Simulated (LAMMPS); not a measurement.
System: ZnSe (zinc blende), a cell 119 Å long along the (111) normal (3456 atoms) with 63 % of it melted and the whole then held at 1620 K and zero normal pressure.

Method: classical MD, pair style sw, file CdTeZnSeHgS0.sw; code LAMMPS.

```yaml
interface speed (growth positive): 20 ± 2 m/s
direction: the crystal grows
cost: around 11 core-minutes (rough)
```

Potential: file CdTeZnSeHgS0.sw of the LAMMPS distribution; its header cites Zhou, Ward, Martin, van Swol, Cruz-Campa, and D. Zubia, Phys. Rev. B, 88, 085309 (2013).

Uncertainties are statistical and leave out the potential's own error.

```tsv
t (ps)	crystalline share
0.000	0.374
15.00	0.431
30.00	0.483
45.00	0.545
60.00	0.592
75.00	0.614
90.00	0.657
105.0	0.725
120.0	0.815
135.0	0.856
150.0	0.901
```
